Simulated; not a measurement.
Structures of equal composition on the (115) surface of germanium: 2 pairs of surface atoms bonded, Cl on both atoms of one pair (paired Ge at depth 0.0 Å) alone; 2 pairs of surface atoms bonded, Cl on both atoms of one pair (paired Ge at depth 1.1 Å) alone. The slabs share one bottom face, and each structure is named by its start. These are constructed structures in small cells; real faces may alloy, dewet or reconstruct in larger ones, and not all known structures of the face are among them. Slabs of about 15 Å with all that they carry, Fermi-Dirac smearing of 0.025 eV. Bottom of the slabs: built like the top, H on every dangling bond, free. Relaxed from the named starts with such symmetry as they have, on meshes of like density; energies extrapolated to zero smearing; no spin-orbit coupling, no U. Spin-polarised runs, if any, are marked in brackets, and their order is one that fits the cell; the others ran without spin. Where a second, spin-polarised start was run, the lower counts.

These are PBE (plane waves to 420 eV, PAW) values and carry that method's errors.

Problem. Put the candidates in order of energy per 1x1 cell, lowest first, for PBE.

Solution. 2 pairs of surface atoms bonded, Cl on both atoms of one pair (paired Ge at depth 1.1 Å) alone (0.000 eV, gap 0.63 eV on the mesh), 2 pairs of surface atoms bonded, Cl on both atoms of one pair (paired Ge at depth 0.0 Å) alone (0.272 eV, gap 0.36 eV on the mesh)
